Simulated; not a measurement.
Take SiSe2 (space group Ibam, No. 72; a = 6.6149 Å, b = 11.2691 Å, c = 5.9326 Å; made of chains) as the base. Axes: x, y, z lie along a, b, c of the conventional cell.

Method: Kohn–Sham DFT with the PBE functional, run with PAW and 420 eV plane waves, no spin-orbit coupling.

Before the change:

- Band gap: 2.21 eV
- Gap character: indirect, Σ₀–Γ (12 % along) → k = (3/8, 3/8, -3/8) in the run's primitive reciprocal basis

The change: uniaxial strain ε_xx = −5.83 %, all other strain components held at zero; the atoms relax in the strained cell.

### Question
Predict the new band gap, gap character and largest internal atomic displacement.

### Answer
The band gap shrinks by 0.09 eV to 2.12 eV; the gap stays indirect, Σ₀–Γ (12 % along) → G₀–X (50 % along), with the conduction-band minimum in the same valley as before (the base's k = (3/8, 3/8, -3/8) lies on the same line along z, up to a reciprocal lattice vector); the largest internal atomic displacement comes out as 0.066 Å.

Stability against distortions was not tested. No dispersion term is included, though the crystal is made of layers, chains or molecules, so its spacings can come out too wide.
